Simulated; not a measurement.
Step 3 of the relaxation of P vacancy + P vacancy in phosphorene, charge 0: positions (Å) and forces (eV/Å). These are PBE, PAW (plane waves to 420 eV) values and carry that method's errors. 2×2×1 shifted k-points, no spin polarisation. The relaxation began from host sites, with small random moves.

```
46
Lattice="13.2096 0.0000 0.0000 0.0000 13.8903 0.0000 0.0000 0.0000 20.0000" Properties=species:S:1:pos:R:3:forces:R:3 pbc="T T T"
P      1.3716     1.9549    11.0751   -0.0279    0.1318    0.0691
P      1.5482     2.7043     8.9968    0.1591    0.0593   -0.0247
P     -0.0020     4.2847     8.9110   -0.0732   -0.0144   -0.0108
P      0.0021     5.0739    11.0330    0.0171   -0.0104   -0.0238
P      1.6751     6.5392    11.0617    0.0229   -0.0348   -0.0309
P      1.6788     7.3409     8.9501    0.0230    0.0343    0.0328
P      0.0118     8.8079     8.9732   -0.0576    0.0063    0.0415
P      0.0123     9.6054    11.0951   -0.0291   -0.0426    0.0425
P      1.5529    11.1961    11.0025    0.1503   -0.1143    0.0051
P      1.3312    11.9423     8.9219    0.0741   -0.2396   -0.0995
P      3.0426     0.3854    11.0318    0.0243   -0.2104   -0.0700
P      4.8570     1.7861    11.0806    0.0001    0.2238   -0.0083
P      4.9229     2.6230     8.9832    0.0528    0.0515    0.0798
P      3.2850     4.1314     8.9814    0.0077   -0.0485    0.0095
P      3.3009     5.0146    11.0743    0.0338   -0.0018    0.0163
P      4.9526     6.5115    11.0520    0.0003   -0.0252    0.0039
P      4.9558     7.3803     8.9527   -0.0028    0.0197   -0.0068
P      3.2987     8.8718     8.9274    0.0523   -0.0019   -0.0022
P      3.2913     9.7606    11.0188   -0.0644    0.0753   -0.0208
P      4.9293    11.2668    11.0175    0.0275   -0.0308   -0.1003
P      4.8620    12.0813     8.9131    0.0115   -0.2280    0.0093
P      3.0450    13.4810     8.9230   -0.0322    0.2989    0.0973
P      6.6080     0.3380    11.0647    0.0141   -0.1799   -0.0782
P      8.3588     1.7897    11.0771   -0.0243    0.1990   -0.0032
P      8.2813     2.6299     8.9799    0.0059    0.0032    0.0899
P      6.6055     4.1114     8.9927   -0.0508   -0.0544   -0.0313
P      6.6068     5.0207    11.0719    0.0016   -0.0067    0.0106
P      8.2609     6.5147    11.0567   -0.0224   -0.0298   -0.0056
P      8.2651     7.3757     8.9548   -0.0293    0.0320    0.0058
P      6.6110     8.8704     8.9338   -0.0006    0.0027   -0.0092
P      6.6077     9.7804    11.0117    0.0214    0.0609    0.0406
P      8.2918    11.2637    11.0165   -0.0520   -0.0337   -0.0718
P      8.3652    12.0838     8.9143    0.0119   -0.1835    0.0005
P      6.6112    13.5345     8.9245    0.0063    0.1879    0.0688
P     10.1740     0.3897    11.0574    0.0069   -0.2017   -0.0617
P     11.8513     1.9607    11.0842    0.0005    0.0931    0.1883
P     11.6448     2.7016     9.0173   -0.0595    0.1775   -0.1725
P      9.9151     4.1423     8.9852    0.0520   -0.0913    0.0123
P      9.9114     5.0181    11.0776   -0.0268    0.0140    0.0326
P     11.5425     6.5410    11.0629   -0.0376   -0.0403   -0.0481
P     11.5434     7.3433     8.9506   -0.0009    0.0621    0.0431
P      9.9177     8.8693     8.9366   -0.0201   -0.0020   -0.0089
P      9.9228     9.7502    11.0303    0.0515    0.0694   -0.0362
P     11.6610    11.1816    11.0032   -0.1157   -0.1411    0.0570
P     11.8599    11.9032     8.9192   -0.0158   -0.0288   -0.0552
P     10.1913    13.4827     8.9502   -0.0858    0.1935    0.0232
```

The cell's energy here lies 0.050 eV above the relaxed end, reached after 9 steps.
